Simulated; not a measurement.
Worked example: relaxation of the atoms of a (101) slab of TiS2 (cut from a parent of space group no. 164; 9 atoms in the cell).

Computed with revPBE, PAW files made with PBE (plane waves).

```yaml
crystal:
  lattice:
    - [3.41000, 0.00000, 0.00000]
    - [1.70500, 6.41958, 0.00000]
    - [0.00000, 0.00000, 17.42930]
  atoms:
    - { symbol: Ti, position: [0.97110, 0.92717, 0.35024] }
    - { symbol: Ti, position: [0.54987, 0.72161, 0.50203] }
    - { symbol: Ti, position: [0.18394, 0.50488, 0.64642] }
    - { symbol: S, position: [0.77076, 0.25916, 0.28632] }
    - { symbol: S, position: [0.12074, 0.59122, 0.41291] }
    - { symbol: S, position: [0.39912, 0.04616, 0.44072] }
    - { symbol: S, position: [0.73072, 0.37212, 0.56670] }
    - { symbol: S, position: [0.99227, 0.83946, 0.58464] }
    - { symbol: S, position: [0.31677, 0.16762, 0.71001] }
```

Reference input (self-consistent single point, DFT, revPBE, plane waves, PAW files made with PBE): basis.ecutwfc = 420 eV; kpoints.mp_grid.grid = 10 5 1; hamiltonian.xc = revpbe; hamiltonian.pseudopotentials = {kind: paw} (the program's default PAW files); scf.occupations.method = cold; scf.occupations.width = 0.136 eV. This run's input differs from it in these lines:

```diff
@@ -25,2 +25,3 @@
   occupations: { method: cold, width: 0.136 eV }
+relax: {}
 output:
```

Output (repeated stretches shortened):

```
   [... SCF lines of the steps left out ...]
relax step   1: F+E_penalty+E_count = -12941.56543565 eV  Δ(F+E_penalty+E_count) = +0.000e0 eV  max|allowed force component| = 2.796e0 eV/Å  Δτ_max = 0.0000 Å  (14 SCF iters, dr2 threshold 2.50e-6 eV, accepted)
relax step   2: F+E_penalty+E_count = -12942.97222784 eV  Δ(F+E_penalty+E_count) = -1.407e0 eV  max|allowed force component| = 1.871e0 eV/Å  Δτ_max = 0.1945 Å  (7 SCF iters, dr2 threshold 1.00e-4 eV, accepted)
   [... lines left out ...]
relax step  37: F+E_penalty+E_count = -12946.64311514 eV  Δ(F+E_penalty+E_count) = -5.934e-5 eV  max|allowed force component| = 2.059e-2 eV/Å  Δτ_max = 0.0054 Å  (8 SCF iters, dr2 threshold 2.97e-7 eV, accepted)
relax step  38: F+E_penalty+E_count = -12946.64339952 eV  Δ(F+E_penalty+E_count) = -2.844e-4 eV  max|allowed force component| = 1.633e-3 eV/Å  Δτ_max = 0.0132 Å  (10 SCF iters, dr2 threshold 1.42e-7 eV, accepted)
relax step  39: F+E_penalty+E_count = -12946.64339955 eV  Δ(F+E_penalty+E_count) = -2.395e-8 eV  max|allowed force component| = 1.640e-3 eV/Å  Δτ_max = 0.0000 Å  (6 SCF iters, accepted)
Stability not checked (fill_not_monotonic)
Free energy (F): -12946.643400 eV
F+E_penalty+E_count: -12946.643400 eV  (lagrangian_ev)
Internal energy: -12946.643400 eV  (E = F + TS)
E sigma→0 (E₀):  -12946.643400 eV
Fermi energy:    0.091329 eV
Smearing:        width narrowed from 0.1360 eV (input) to 0.0853 eV after iteration 3, whose occupations did not sum to the number of electrons (Fermi level in …
--- Forces (eV/Å), atoms counted from 1 ---
  atom   1  Ti     0.00029865    -0.00052034     0.00034816
  atom   2  Ti    -0.00164037     0.00006659     0.00001715
  atom   3  Ti    -0.00001794     0.00078675    -0.00049900
   [... lines left out ...]
    - { symbol: S, position: [0.574249033211642, -0.09285216774119166, 0.3809961550934933] }
    - { symbol: S, position: [0.7670159004098376, 0.5216117523029392, 0.6190021312863643] }
    - { symbol: S, position: [1.0497156234260874, 0.9559334027786988, 0.5504749720938258] }
    - { symbol: S, position: [-0.4257655243491621, 0.9069719088691366, 0.7413110777331581] }
```

The run converged. 

Summary of the result:
* **Free energy E − TS (on the zero of these files)**: -12946.6434 eV
* **Top of the valence band (on the code's own zero)**: -0.29 eV
* **Gap on the k-point mesh**: 0.64 eV
* **Pressure averaged over the cell with its vacuum**: 0.11 GPa
* **Largest force (vector length)**: 0.002 eV/Å
* **Relaxation steps**: 39

The starting cell has typed, rounded lattice constants, without a prior relaxation at this level. The slab is cut from that crystal, and its faces start unrelaxed. Its atoms were displaced at random. TiS2 is layered, and revPBE has no dispersion term to bind its layers to each other. The cut leaves narrow strips of these layers, which turn by a large angle during the relaxation, so the final structure and its gap are not those of a bulk-like (101) face. Spin polarisation is off, though cut faces can carry moments; a gap of a slab can lie between surface states.

Cost on one core of a shared machine: roughly 20 min.

Keys are those of the program.
